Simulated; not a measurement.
Cell and atoms of liquid or glassy (it is in mid-quench) silicon carbide (Si24C40): The frame is taken from the quench, at a set temperature of 2537 K (mean kinetic temperature of the ramp that ends there 2623 K), run with the CHGNet potential and a short-range wall. The volume is set by the preparation, not predicted. It is a model cell: composition and starting density were chosen by hand, and all elements were melted together. Levels lie close to the Fermi energy in this frame, and no moments were tried. The stretch lasted under a few ps.

```
CELL_PARAMETERS angstrom
      8.84117     0.00000     0.00000
      0.00000     8.84117     0.00000
      0.00000     0.00000     8.84117
ATOMIC_POSITIONS crystal
  Si 0.17653 0.78927 0.18812
  Si 0.54045 0.58659 0.30794
  Si 0.33614 0.23807 0.53077
  Si 0.96336 0.82805 0.00707
  Si 0.13030 0.68108 0.63720
  Si 0.99256 0.48168 0.81922
  Si 0.37747 0.04381 0.26275
  Si 0.24077 0.36383 0.89964
  Si 0.65774 0.89395 0.48753
  Si 0.57287 0.69907 0.90043
  Si 0.49273 0.41578 0.55027
  Si 0.34243 0.73558 0.46234
  Si 0.84971 0.18623 0.38994
  Si 0.46947 0.82883 0.15338
  Si 0.51141 0.05442 0.89880
  Si 0.26405 0.53821 0.20733
  Si 0.15341 0.01080 0.47112
  Si 0.00324 0.09739 0.18582
  Si 0.59649 0.15090 0.59982
  Si 0.79353 0.71783 0.69152
  Si 0.85519 0.82363 0.29040
  Si 0.05176 0.30198 0.61541
  Si 0.84778 0.60471 0.47109
  Si 0.95267 0.06035 0.72761
  C  0.77193 0.28651 0.95385
  C  0.70013 0.42852 0.88731
  C  0.48540 0.25099 0.24349
  C  0.15057 0.10329 0.80549
  C  0.52277 0.42530 0.85792
  C  0.69960 0.20332 0.06780
  C  0.42215 0.37790 0.15475
  C  0.70581 0.01627 0.07481
  C  0.41321 0.40071 0.01178
  C  0.47462 0.88427 0.72858
  C  0.33533 0.88859 0.74612
  C  0.05148 0.54847 0.47741
  C  0.26707 0.22359 0.73420
  C  0.81275 0.16774 0.83978
  C  0.86324 0.53600 0.11811
  C  0.92057 0.87355 0.79255
  C  0.62687 0.23036 0.20726
  C  0.74107 0.31062 0.50498
  C  0.26324 0.55117 0.81217
  C  0.46658 0.63131 0.60896
  C  0.66255 0.11191 0.79458
  C  0.79563 0.61969 0.22167
  C  0.98856 0.11653 0.52546
  C  0.93190 0.57998 0.97417
  C  0.95779 0.28213 0.21116
  C  0.71959 0.45733 0.43114
  C  0.24239 0.85113 0.58520
  C  0.30520 0.74833 0.03462
  C  0.18804 0.85261 0.98744
  C  0.60519 0.90234 0.00026
  C  0.89666 0.35944 0.09609
  C  0.22435 0.98268 0.87457
  C  0.55638 0.75541 0.65969
  C  0.85309 0.94807 0.14874
  C  0.74486 0.54973 0.82634
  C  0.47734 0.88094 0.36395
  C  0.17116 0.51922 0.39704
  C  0.64469 0.64638 0.13351
  C  0.43250 0.52480 0.77693
  C  0.16842 0.98483 0.27237
```

These are PBE, scalar-relativistic without spin-orbit coupling (plane waves to 420 eV, PAW) values and carry that method's errors. Sampling: one k-point at (1/4, 1/4, 1/4); Fermi-Dirac width 0.1 eV; no spin polarisation. One k-point is coarse where levels lie close to the Fermi energy, as here: forces can move by some tenths of an eV/Å on a denser mesh.

**Question.** What static pressure (without the ions' kinetic part) does the frame have on this sampling and cutoff?

**Answer.** 5.72 GPa

**Question.** What forces act on the atoms?

**Answer.** 
```tsv
atom	Fx	Fy	Fz
Si1	-2.45	0.53	3.36
Si2	0.35	-1.76	-0.42
Si3	-1.56	-3.33	0.30
Si4	0.34	-2.41	-3.55
Si5	-1.20	-1.90	3.34
Si6	1.80	-0.85	-1.55
Si7	-0.20	1.99	0.73
Si8	-1.48	-0.45	-0.54
Si9	-0.65	0.41	-1.24
Si10	0.91	0.37	1.98
Si11	2.97	3.81	-0.38
Si12	2.54	-1.78	-2.88
Si13	-0.26	0.60	-1.12
Si14	1.94	-0.80	-0.92
Si15	-3.34	-1.43	-0.13
Si16	0.58	-1.09	1.03
Si17	1.05	-0.10	1.39
Si18	2.01	-3.83	-0.52
Si19	1.05	0.15	-1.04
Si20	0.06	1.07	2.23
Si21	0.32	-3.88	4.33
Si22	0.37	1.31	0.10
Si23	0.80	0.36	-1.85
Si24	0.50	0.78	1.16
C25	2.98	1.86	1.26
C26	-6.38	-5.62	0.36
C27	-3.72	0.07	1.44
C28	0.95	0.81	-0.72
C29	1.70	-2.23	4.20
C30	-2.92	-3.69	2.35
C31	-0.20	-0.35	5.34
C32	2.38	-0.11	0.57
C33	0.65	-0.53	-7.07
C34	5.53	-0.13	1.26
C35	-8.58	1.93	-1.02
C36	-1.76	0.27	1.89
C37	-2.92	-0.39	0.91
C38	-2.31	0.01	-1.28
C39	4.68	-5.54	-5.80
C40	-1.24	-3.27	-0.01
C41	3.50	-2.01	-2.32
C42	-1.01	1.34	-0.28
C43	1.49	1.04	-2.74
C44	0.09	-3.21	0.87
C45	3.36	2.45	-2.79
C46	-2.54	3.35	1.41
C47	0.07	-0.34	1.53
C48	-1.18	4.95	4.69
C49	0.73	0.40	1.52
C50	-2.72	-2.43	1.45
C51	-2.36	1.42	2.68
C52	1.34	-0.10	-0.10
C53	-0.04	1.89	-3.72
C54	0.24	1.87	2.42
C55	-2.67	3.28	-0.36
C56	2.86	-3.57	-0.09
C57	2.81	2.33	-0.21
C58	-1.13	4.22	-5.07
C59	4.16	5.68	-2.24
C60	-0.15	0.21	-0.48
C61	2.73	0.63	-1.77
C62	-1.00	0.00	1.31
C63	-3.74	4.23	-1.92
C64	-0.10	1.50	-1.30
```
(forces in eV/Å)
